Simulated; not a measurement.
# A computed series for KZnF3: response to strain

Start from KZnF3 in the cubic perovskite structure (space group Pm-3m, No. 221; a = 4.127 Å). Axes: x, y, z lie along the cube axes.

Strains are applied to the cell and any free atomic positions relax; under biaxial strain the out-of-plane vector relaxes too.

The values are results of PBE (PAW, no spin-orbit coupling), not measurements.

Notes on the quantities. energy relative to the base: free energy F.

```json
[
 {"case": "base", "shortest interatomic distance": "2.064 Å", "ratio −ε⊥/ε∥": "–", "energy relative to the base": "0 meV/atom", "band gap": "3.71 eV"},
 {"case": "biaxial strain +0.60 %, plane normal [001], relaxed out of plane", "shortest interatomic distance": "2.054 Å", "ratio −ε⊥/ε∥": "–", "energy relative to the base": "+0.4 meV/atom", "band gap": "3.67 eV"},
 {"case": "biaxial strain +1.20 %, plane normal [001], relaxed out of plane", "shortest interatomic distance": "2.045 Å", "ratio −ε⊥/ε∥": "0.78", "energy relative to the base": "+1.5 meV/atom", "band gap": "3.63 eV"},
 {"case": "biaxial strain +1.80 %, plane normal [001], relaxed out of plane", "shortest interatomic distance": "2.035 Å", "ratio −ε⊥/ε∥": "0.76", "energy relative to the base": "+3.3 meV/atom", "band gap": "3.59 eV"},
 {"case": "biaxial strain +2.40 %, plane normal [001], relaxed out of plane", "shortest interatomic distance": "2.027 Å", "ratio −ε⊥/ε∥": "0.75", "energy relative to the base": "+5.8 meV/atom", "band gap": "3.55 eV"},
 {"case": "biaxial strain +3.00 %, plane normal [001], relaxed out of plane", "shortest interatomic distance": "2.018 Å", "ratio −ε⊥/ε∥": "0.73", "energy relative to the base": "+8.9 meV/atom", "band gap": "3.52 eV"}
]
```

Stability against distortions was not tested. Many cubic perovskites are stable only at high temperature; tilts and polar distortions were not tested.
